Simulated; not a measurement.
# (Zn,Hg)S: HgZn$_{15}$S$_{16}$

A 32-atom cell of (Zn,Hg)S started in the zinc blende structure, site fractions Zn 0.938, Hg 0.062, short-range order -0.07 among the nearest mixed sites of the first mixed sublattice (0 is random, a negative value favours unlike neighbours), space group I-43m at the end, an ordered arrangement that its symmetry holds.

The mixing enthalpy is taken against the end members in the zinc blende type (which need not be the stable form of HgS), relaxed in the same cell and mesh.

All values below come from PBE (plane waves to 420 eV, PAW). No spin–orbit coupling; with elements this heavy it can move edges by tenths of an eV. Its k-point mesh 3×3×3, Fermi–Dirac width 0.01 eV.

The volume per atom is 20.57 Å³. The S–Zn bonds (within 1.22 times the sum of covalent radii) comes out as 2.362 Å on average, from 2.352 to 2.368 (60) and the Hg–S bonds (within 1.22 times the sum of covalent radii) is 2.548 Å on average, from 2.548 to 2.548 (4). The mixing enthalpy per site of the mixed sublattice is 10 meV, the departure of the mean lattice parameter from Vegard's line comes out as under 0.15 %, inside the noise of the relaxations and the PBE gap over the mesh and listed points off it is 1.76 eV.

```yaml
crystal:
  lattice:
    - [-5.47963, 5.47963, 5.47963]
    - [5.47963, -5.47963, 5.47963]
    - [5.47963, 5.47963, -5.47963]
  atoms:
    - { symbol: Zn, position: [0.00000, 0.24781, 0.75273] }
    - { symbol: Hg, position: [0.00000, 0.50000, 0.50000] }
    - { symbol: Zn, position: [0.00000, 0.75273, 0.24781] }
    - { symbol: Zn, position: [0.25219, 0.00492, 0.75219] }
    - { symbol: Zn, position: [0.00000, 0.00000, 0.00000] }
    - { symbol: Zn, position: [0.25273, 0.24781, 0.50000] }
    - { symbol: Zn, position: [0.25273, 0.50000, 0.24781] }
    - { symbol: Zn, position: [0.50492, 0.75219, 0.75219] }
    - { symbol: Zn, position: [0.25219, 0.75219, 0.00492] }
    - { symbol: Zn, position: [0.50000, 0.00000, 0.50000] }
    - { symbol: Zn, position: [0.49508, 0.24727, 0.24727] }
    - { symbol: Zn, position: [0.74781, 0.50000, 0.75273] }
    - { symbol: Zn, position: [0.50000, 0.50000, 0.00000] }
    - { symbol: Zn, position: [0.74781, 0.75273, 0.50000] }
    - { symbol: Zn, position: [0.74727, 0.99508, 0.24727] }
    - { symbol: Zn, position: [0.74727, 0.24727, 0.99508] }
    - { symbol: S, position: [0.25062, 0.50000, 0.99818] }
    - { symbol: S, position: [0.26841, 0.76841, 0.76841] }
    - { symbol: S, position: [0.25062, 0.99818, 0.50000] }
    - { symbol: S, position: [0.50182, 0.25244, 0.00182] }
    - { symbol: S, position: [0.24756, 0.24938, 0.24938] }
    - { symbol: S, position: [0.49818, 0.50000, 0.75062] }
    - { symbol: S, position: [0.49818, 0.75062, 0.50000] }
    - { symbol: S, position: [0.75244, 0.00182, 0.00182] }
    - { symbol: S, position: [0.50182, 0.00182, 0.25244] }
    - { symbol: S, position: [0.74938, 0.24938, 0.74756] }
    - { symbol: S, position: [0.73159, 0.50000, 0.50000] }
    - { symbol: S, position: [0.00000, 0.75062, 0.99818] }
    - { symbol: S, position: [0.74938, 0.74756, 0.24938] }
    - { symbol: S, position: [0.00000, 0.99818, 0.75062] }
    - { symbol: S, position: [0.00000, 0.23159, 0.50000] }
    - { symbol: S, position: [0.00000, 0.50000, 0.23159] }
```
